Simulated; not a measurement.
ZrC: response to strain

The parent structure is ZrC in the rock salt structure (space group Fm-3m, No. 225; relaxed with 0.1 eV smearing).

```
ZrC
1.0
    0.00000     2.35441     2.35441
    2.35441     0.00000     2.35441
    2.35441     2.35441     0.00000
Zr C
1 1
Direct
  0.00000   0.00000   0.00000
  0.50000   0.50000   0.50000
```

Cartesian axes are those of the cell as printed.

Strains are applied to the cell and any free atomic positions relax.

All numbers come from PBE (PAW, no spin-orbit coupling).

Notes on the quantities. energy relative to the base: free energy F.

| variant | volume per atom | energy relative to the base |
|---|---|---|
| base | 13.05 Å³ | 0 meV/atom |
| uniaxial strain ε_zz = −3.00 % | 12.66 Å³ | +19 meV/atom |
| uniaxial strain ε_zz = −2.50 % | 12.72 Å³ | +13 meV/atom |
| uniaxial strain ε_zz = −2.00 % | 12.79 Å³ | +8.1 meV/atom |
| uniaxial strain ε_zz = −1.00 % | 12.92 Å³ | +1.9 meV/atom |
| uniaxial strain ε_zz = −0.50 % | 12.99 Å³ | +0.5 meV/atom |
| uniaxial strain ε_zz = +0.50 % | 13.12 Å³ | +0.5 meV/atom |
| uniaxial strain ε_zz = +1.00 % | 13.18 Å³ | +1.8 meV/atom |
| uniaxial strain ε_zz = +2.00 % | 13.31 Å³ | [?] |
| uniaxial strain ε_zz = +3.00 % | 13.44 Å³ | +15 meV/atom |

Question: Complete the table.

Answer: 
- uniaxial strain ε_zz = +2.00 %, energy relative to the base: +7.0 meV/atom

Whether these cells are dynamically stable was not tested. The final runs are not spin-polarised.
